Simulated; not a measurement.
## TiN, point defects

The reference is a 24-atom supercell of TiN in the rock salt structure (space group Fm-3m, No. 225) at its relaxed geometry.

```xyz
24
Lattice="0.0000 4.2469 4.2469 4.2469 -4.2469 4.2469 4.2469 4.2469 0.0000" Properties=species:S:1:pos:R:3 pbc="T T T"
N      0.0000     0.0000     0.0000
N      2.1235     2.1235     0.0000
N      2.1235     0.0000     2.1235
N      4.2469     2.1235     2.1235
N      4.2469     0.0000     4.2469
N      6.3704     2.1235     4.2469
N      0.0000     2.1235     2.1235
N      2.1235     4.2469     2.1235
N      2.1235     2.1235     4.2469
N      4.2469     4.2469     4.2469
N      4.2469     2.1235     6.3704
N      6.3704     4.2469     6.3704
Ti     2.1235     2.1235     2.1235
Ti     4.2469     4.2469     2.1235
Ti     4.2469     2.1235     4.2469
Ti     2.1235     0.0000     4.2469
Ti     6.3704     2.1235     6.3704
Ti     4.2469     0.0000     6.3704
Ti     2.1235     4.2469     4.2469
Ti     4.2469     6.3704     4.2469
Ti     4.2469     0.0000     2.1235
Ti     2.1235    -2.1235     2.1235
Ti     6.3704     0.0000     4.2469
Ti     4.2469    -2.1235     4.2469
```

One neutral defect a cell, atoms relaxed at fixed cell.

All numbers come from plane-wave PAW DFT at the PBE level (unnamed code 420 eV), scalar-relativistic without spin-orbit coupling.

```tsv
case	largest displacement of a host atom from its site in the perfect cell	pressure
perfect supercell	–	0.0 GPa
Eu on a Ti site, symmetric start	0.13 Å	13.0 GPa
Ti vacancy	0.09 Å	-3.5 GPa
H interstitial (started 1.84 Å from the nearest host atom), symmetric start	0.12 Å	3.5 GPa
Zn on a Ti site, symmetric start	0.07 Å	1.4 GPa
```

The magnetic state is the one reached from the starting moments; the real material's order can differ, and small cells can't hold many antiferromagnetic ones. The state of the 4f shell was not checked for lower solutions. The cell is small, so the values are those of an ordered compound at a high defect concentration; dilute-limit values will differ. Defects with a symmetric start kept the site's symmetry and may sit on a saddle; the others started slightly shaken. Spin-polarised in the final run: Eu on a Ti site; the other runs are not. An odd electron count without spin: TiN and Ti12HN12.
